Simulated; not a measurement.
**TiS$_{2}$ (P-3m1): band-structure transport figures**

Input:

```xyz
3
Lattice="3.2968 0.0000 0.0000 -1.6484 2.8551 0.0000 0.0000 0.0000 5.3418" Properties=species:S:1:pos:R:3 pbc="T T T"
S      0.0000     1.9034     1.4357
S      1.6484     0.9517     3.9061
Ti     0.0000     0.0000     0.0000
```

Computed with r2SCAN, rigid bands (plane waves, PAW, scalar-relativistic). Condition of this run: functional r2SCAN on the same cell. Geometry: cell and atoms relaxed with PBEsol+d3bj.

```
Item                                                                   Value
------------------------------------  --------------------------------------
density of states at the Fermi level      0.409 states/(eV·cell), both spins
bare Sommerfeld coefficient                        0.32 mJ/(mol of atoms·K²)
Drude plasma energy                          1.74 (x), 1.74 (y), 1.94 (z) eV
root-mean-square Fermi velocity                                    3.9e5 m/s
resistivity times τ                   161 (x), 161 (y), 131 (z) ×10⁻²² Ω·m·s
```

A metal at this level (no band gap); rigid bands, thermally averaged at 300 K, both spins. Spin-orbit coupling is left out. τ is one relaxation time for all states.
